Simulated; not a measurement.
Perfect supercell of rutile SnO2. Calculation: r2SCAN on PBE geometries, PAW (plane waves to 500 eV).

Input:

Input:
```yaml
crystal:
  lattice:
    - [4.82742252, 0.0, 0.0]
    - [0.0, 4.82742252, 0.0]
    - [0.0, 0.0, 3.23841972]
  atoms:
    - { symbol: Sn, position: [0.0, 0.0, 0.0] }
    - { symbol: Sn, position: [0.5, 0.5, 0.5] }
    - { symbol: O, position: [0.1933041, 0.8066959, 0.5] }
    - { symbol: O, position: [0.3066959, 0.3066959, 0.0] }
    - { symbol: O, position: [0.6933041, 0.6933041, 0.0] }
    - { symbol: O, position: [0.8066959, 0.1933041, 0.5] }
  supercell: [2, 2, 3]
basis:
  ecutwfc: 500
  ecutrho_ratio: 4
  xc_grid: 2
kpoints:
  mp_grid: { grid: [1, 1, 1] }
hamiltonian:
  xc: r2scan
  dispersion: none
  pseudopotentials: { kind: paw }
scf:
  n_extra_bands: 24
  occupations: { method: fermi_dirac, width: 0.01 }
checkpoint:
  write: host.twin.run
  write_every: 1000
output:
  forces: true
  eigenvalues: true
  eigenstates:
    kpoints:
      - [0.0, 0.0, 0.0]
    e_range: [-1.7, 1.7]
    localisation: true
```

Output (later SCF tables left out, long numbers rounded):

```
WARN dft: RAYON_NUM_THREADS=4 ignored (pool sized by the plan → 4); use --threads N
Pseudopotentials: kind: paw
Pseudopotential: Sn, paw, valence charge 14
Pseudopotential: O, paw, valence charge 6
Functional definition: r2SCAN
Crystal: 72 atoms, lattice volume = 905.618 Å³
Basis set: ecut = 500 eV, 22983 PW (Γ), exchange–correlation on 144×144×144 points (8 copies of the dense FFT grid, shifted against one another)
Bands: 336, of which v1, the nominal top of the filled ones, is band 312 counted from 1 (311 counted from 0)
Symmetry: 192 space group operations
Space group: P42/mnm (ITA 136), of the structure as read, at distance tolerance 9.7e-5 Å
k-points: 1
PAW frozen core: Sn, regenerated for the run's functional
PAW frozen core: O, regenerated for the run's functional
Initial density: superposition of atomic densities (neutral atoms: chi_scale 0, normalization atom), corrected by the library's trained network
Initial wavefunctions: pseudopotential atomic-orbital guess
Eigensolver: davidson (1 slots, one band per worker (no LLC map))
Functional: x = r2scan, c = r2scan; τ floored in thin density (d = 2e-4 eV/Å³)
SCF iter   1: F=—  HF=-172226.106595 eV  |F-HF|=—  |Δ(HF+E_count)|=         —  Δρ=1.12e-2  dr2=8.88e-1  dr2_τ=2.98e0  ethr=1.77e-3  ⟨swp⟩=6.0  Hψ=1270  notcnv=0  defer=1
all-band conjugate gradients solve this SCF's bands
preconditioner: auto → Resta (q_TF=auto, 2.564 Å⁻¹)
SCF iter   2: F=—  HF=-172227.186546 eV  |F-HF|=—  |Δ(HF+E_count)|=    1.08e0  Δρ=6.53e-3  dr2=2.21e-1  dr2_τ=1.57e-2  ethr=1.42e-4  ⟨swp⟩=3.0  Hψ=616  notcnv=0  defer=19
SCF iter   3: F=—  HF=-172227.168797 eV  |F-HF|=—  |Δ(HF+E_count)|=   1.77e-2  Δρ=1.22e-3  dr2=1.38e-2  dr2_τ=1.90e-3  ethr=3.55e-5  ⟨swp⟩=2.0  Hψ=322  notcnv=0  defer=19
SCF iter   4: F=—  HF=-172227.168866 eV  |F-HF|=—  |Δ(HF+E_count)|=   6.93e-5  Δρ=3.61e-4  dr2=9.29e-4  dr2_τ=8.60e-5  ethr=2.22e-6  ⟨swp⟩=2.0  Hψ=513  notcnv=0  defer=19
SCF iter   5: F=—  HF=-172227.168988 eV  |F-HF|=—  |Δ(HF+E_count)|=   1.22e-4  Δρ=1.31e-4  dr2=2.01e-4  dr2_τ=9.27e-6  ethr=1.49e-7  ⟨swp⟩=2.0  Hψ=508  notcnv=0  defer=19
SCF iter   6: F=—  HF=-172227.168703 eV  |F-HF|=—  |Δ(HF+E_count)|=   2.85e-4  Δρ=4.80e-5  dr2=2.23e-5  dr2_τ=9.04e-7  ethr=3.21e-8  ⟨swp⟩=3.0  Hψ=724  notcnv=0  defer=19
SCF iter   7: F=—  HF=-172227.169854 eV  |F-HF|=—  |Δ(HF+E_count)|=   1.15e-3  Δρ=7.03e-6  dr2=4.50e-7  dr2_τ=3.23e-8  ethr=3.58e-9  ⟨swp⟩=2.0  Hψ=507  notcnv=0  defer=19
SCF iter   8: F=-172227.169854 eV  HF=-172227.169854 eV  |F-HF|=2.36e-9  |Δ(HF+E_count)|=   8.39e-8  Δρ=1.00e-6  dr2=1.13e-8  dr2_τ=4.76e-10  ethr=1.60e-11  ⟨swp⟩=11.0  Hψ=1491  notcnv=0
SCF 1 converged in 8 iterations: F = -172227.169854 eV  dr2 = 1.13e-8
NSCF: frozen V_eff on 1 k-points
SCF converged after 8 iterations
Free energy (F): -172227.169854 eV
Harris-Foulkes:  -172227.169854 eV  (|F-HF|=2.36e-9)
Internal energy: -172227.169854 eV  (E = F + TS)
E sigma→0 (E₀):  -172227.169854 eV
Fermi energy:    8.975860 eV
--- Per-component energies (eV) ---
  E_band       = -2332.721076
  E_kinetic    = 12966.124171
  E_local      = -35592.241687  (includes V_loc(G=0)·N_el)
  E_nonlocal   = 1570.870730
  E_hartree    = 18345.410779
  E_xc         = -12410.813677
  E_vxc        = -7447.400022  (∫ρ·V_xc dr)
  E_paw        = -107822.394162  (= ΣΔE_a)
  E_vpaw       = -10992.863675  (= ΣTr[D̂ρ^β])
  E_aug_tail   = 0.048865  (compensation charges beyond the density's cutoff)
  E_vtau       = 471.918568  (kinetic-family band-sum trace: ∫τ·v_τ [+ j·A + Jᵃ·Aᵃ] dr)
  E_ewald      = -49300.289386
  E_core_change = 16.114512  (= ΣΔE_core)
  E_smearing   = -0.000000  (= −TS)
  E_closure    = -0.000000  (closes the sum)
  Σ components = -172227.169854   (vs F -172227.169854, Δ=0.00e0)
  [band-id]    e_kinetic+e_local+e_nonlocal+2·e_hartree+e_vxc+e_vpaw+e_augmentation_tail+e_vtau = -2332.721492   (vs E_band -2332.721076, Δ=-4.16e-4)
--- Forces (eV/Å), atoms counted from 1 ---
  atom   1  Sn     0.00000000    -0.00000000     0.00000000
  atom   2  Sn     0.00000000    -0.00000000     0.00000000
  atom   3  O     -0.02449586     0.02449586     0.00000000
  atom   4  O      0.02449586     0.02449586    -0.00000000
  atom   5  O     -0.02449586    -0.02449586    -0.00000000
  atom   6  O      0.02449586    -0.02449586     0.00000000
  atom   7  Sn     0.00000000     0.00000000    -0.00000000
  atom   8  Sn     0.00000000     0.00000000     0.00000000
  atom   9  O     -0.02449586     0.02449586     0.00000000
  atom  10  O      0.02449586     0.02449586    -0.00000000
  atom  11  O     -0.02449586    -0.02449586    -0.00000000
  atom  12  O      0.02449586    -0.02449586    -0.00000000
  atom  13  Sn     0.00000000    -0.00000000     0.00000000
  atom  14  Sn     0.00000000    -0.00000000     0.00000000
  atom  15  O     -0.02449586     0.02449586    -0.00000000
  atom  16  O      0.02449586     0.02449586    -0.00000000
  atom  17  O     -0.02449586    -0.02449586    -0.00000000
  atom  18  O      0.02449586    -0.02449586     0.00000000
  atom  19  Sn     0.00000000    -0.00000000     0.00000000
  atom  20  Sn     0.00000000    -0.00000000     0.00000000
  atom  21  O     -0.02449586     0.02449586    -0.00000000
  atom  22  O      0.02449586     0.02449586    -0.00000000
  atom  23  O     -0.02449586    -0.02449586    -0.00000000
  atom  24  O      0.02449586    -0.02449586     0.00000000
  atom  25  Sn     0.00000000    -0.00000000    -0.00000000
  atom  26  Sn     0.00000000    -0.00000000     0.00000000
  atom  27  O     -0.02449586     0.02449586    -0.00000000
  atom  28  O      0.02449586     0.02449586    -0.00000000
  atom  29  O     -0.02449586    -0.02449586    -0.00000000
  atom  30  O      0.02449586    -0.02449586     0.00000000
  atom  31  Sn     0.00000000    -0.00000000     0.00000000
  atom  32  Sn     0.00000000    -0.00000000     0.00000000
  atom  33  O     -0.02449586     0.02449586     0.00000000
  atom  34  O      0.02449586     0.02449586    -0.00000000
  atom  35  O     -0.02449586    -0.02449586    -0.00000000
  atom  36  O      0.02449586    -0.02449586     0.00000000
  atom  37  Sn     0.00000000    -0.00000000    -0.00000000
  atom  38  Sn     0.00000000    -0.00000000     0.00000000
  atom  39  O     -0.02449586     0.02449586     0.00000000
  atom  40  O      0.02449586     0.02449586    -0.00000000
  atom  41  O     -0.02449586    -0.02449586    -0.00000000
  atom  42  O      0.02449586    -0.02449586     0.00000000
  atom  43  Sn     0.00000000    -0.00000000    -0.00000000
  atom  44  Sn     0.00000000    -0.00000000    -0.00000000
  atom  45  O     -0.02449586     0.02449586    -0.00000000
  atom  46  O      0.02449586     0.02449586    -0.00000000
  atom  47  O     -0.02449586    -0.02449586    -0.00000000
  atom  48  O      0.02449586    -0.02449586     0.00000000
  atom  49  Sn     0.00000000    -0.00000000    -0.00000000
  atom  50  Sn     0.00000000     0.00000000     0.00000000
  atom  51  O     -0.02449586     0.02449586     0.00000000
  atom  52  O      0.02449586     0.02449586    -0.00000000
  atom  53  O     -0.02449586    -0.02449586     0.00000000
  atom  54  O      0.02449586    -0.02449586     0.00000000
  atom  55  Sn     0.00000000    -0.00000000    -0.00000000
  atom  56  Sn     0.00000000    -0.00000000     0.00000000
  atom  57  O     -0.02449586     0.02449586     0.00000000
  atom  58  O      0.02449586     0.02449586     0.00000000
  atom  59  O     -0.02449586    -0.02449586    -0.00000000
  atom  60  O      0.02449586    -0.02449586     0.00000000
  atom  61  Sn     0.00000000     0.00000000    -0.00000000
  atom  62  Sn     0.00000000    -0.00000000     0.00000000
  atom  63  O     -0.02449586     0.02449586     0.00000000
  atom  64  O      0.02449586     0.02449586    -0.00000000
  atom  65  O     -0.02449586    -0.02449586    -0.00000000
  atom  66  O      0.02449586    -0.02449586     0.00000000
  atom  67  Sn     0.00000000    -0.00000000    -0.00000000
  atom  68  Sn     0.00000000    -0.00000000     0.00000000
  atom  69  O     -0.02449586     0.02449586    -0.00000000
  atom  70  O      0.02449586     0.02449586    -0.00000000
  atom  71  O     -0.02449586    -0.02449586    -0.00000000
  atom  72  O      0.02449586    -0.02449586     0.00000000
  max |Σ_I F_I| component: 2.88e-16 eV/Å
--- Band table (eV) ---
  k-point 0: bands = [bands 301 to 322 of 336] ["7.5039", "7.5039", "7.5039", "7.5260", "7.5260", "7.5854", "7.5854", "7.7184", "7.7184", "7.7184", "7.7184", "8.3188", "9.6329", "12.8601", "12.8601", "12.8601", "12.8601", "13.2323", "13.2323", "13.2750", "13.2750", "13.5891"]
```
